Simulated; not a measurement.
Consider ScAl$_{3}$ in the Cu3Au type structure (space group Pm-3m, No. 221; a = 4.107 Å; relaxed with 0.1 eV smearing). Axes: x, y, z lie along the cube axes.

The values are results of PBE/PAW, no spin-orbit coupling, not measurements.

One thing is altered: uniaxial strain ε_zz = +3.00 %, all other strain components held at zero; the atoms relax in the strained cell.

Task: How does this affect the energy relative to the base?

Result: The energy goes up by 8.2 meV/atom.

Task: What does the calculation give for the stress after the change?

Result: The stress (xx, yy, zz, yz, xz, xy; compression positive) is (-1.0, -1.0, -4.9, 0.0, 0.0, 0.0) GPa.

No phonon test of stability was made. The final runs are not spin-polarised.
